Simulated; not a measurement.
Relaxation of the outer planes of the (111) surface of ScAl3 in its 1x1 cell (cut with top plane 3 Al + Sc, bottom plane 3 Al + Sc), outermost plane spacing 2.37 Å in the ideal cut.

Method: PBE (plane waves to 420 eV, PAW).

Model: 20-atom slab, Al15Sc5, 9.5 Å thick at the start (thin: gaps and levels are the slab's own), 8x8x1 mesh, Fermi-Dirac 0.1 eV, dipole correction, all atoms relaxed; held to the start's symmetry, so lower structures may exist; no spin, no spin-orbit, no U.

```tsv
plane	atoms	bulk spacing to the next (Å)	relaxed spacing (Å)	change (%)	rumpling (Å)
1	Sc + 3 Al	2.371	2.439	2.9	0.17 (Al outermost)
```
